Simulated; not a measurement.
We consider antifluorite Na2O, described by r²SCANh (PAW).

Run with plane-wave cutoff 520 eV, 8×8×8 k mesh, Fermi–Dirac smearing 0.01 eV, scalar-relativistic PAW data made under PBE.

The cell has the measured lattice parameters. Conventional cell: a = 5.5500 Å, b = 5.5500 Å, c = 5.5500 Å, α = 90.00°, β = 90.00°, γ = 90.00°.

```
CELL_PARAMETERS angstrom
      0.00000     2.77500     2.77500
      2.77500     0.00000     2.77500
      2.77500     2.77500     0.00000
ATOMIC_POSITIONS crystal
  Na 0.25000 0.25000 0.25000
  Na 0.75000 0.75000 0.75000
  O  0.00000 0.00000 0.00000
```

**Question.** List the 11 lowest band energies at Γ above −25 eV (eV, relative to the valence band maximum), grouping those that round alike.

**Answer.** At Γ: -23.37 (×3), -23.18 (×3), -16.03, 0.00 (×3), 3.25.

Note: the run warned that its exchange threshold was loose for the stress; cell and atoms aren't relaxed at this level (pressure -1.9 GPa).

The program is a quantum-chemistry and plane-wave code.
